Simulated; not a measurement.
# Generalised stacking-fault line: TiO2 (rutile), {110} plane, cut in the gap of 1.28 Å between O and OOTiTi layers, slip along <001>

Computed with PBE (plane waves to 420 eV, PAW).

One fault in a tilted periodic cell of 18 layers (19.701 Å high, held); atoms relax along the normal alone, which with the held height raises the peaks somewhat. Slip vector 2.964 Å long. k-points: Γ-centred 9×4×2 mesh; occupations: Fermi-Dirac, 0.050 eV; spin polarisation not allowed. Spin-orbit coupling is left out.

(fraction of slip, γ (mJ/m²)): (0.000, 0); (0.083, 148); (0.167, 461); (0.250, 811); (0.333, 1109); (0.417, 1306); (0.500, 1373); (0.583, 1305); (0.667, 1109); (0.750, 811); (0.833, 461); (0.917, 148)

```json
{
  "highest_fault_energy_on_the_line": "1370 mJ/m² at 0.50 of the slip",
  "inner minima (faults that can rest on this line)": "none on the points computed",
  "steepest rise (ideal shear stress of rigid slip, from neighbouring points)": "14 GPa",
  "pressure_of_the_held_cell_at_the_peak": "5.23 GPa"
}
```
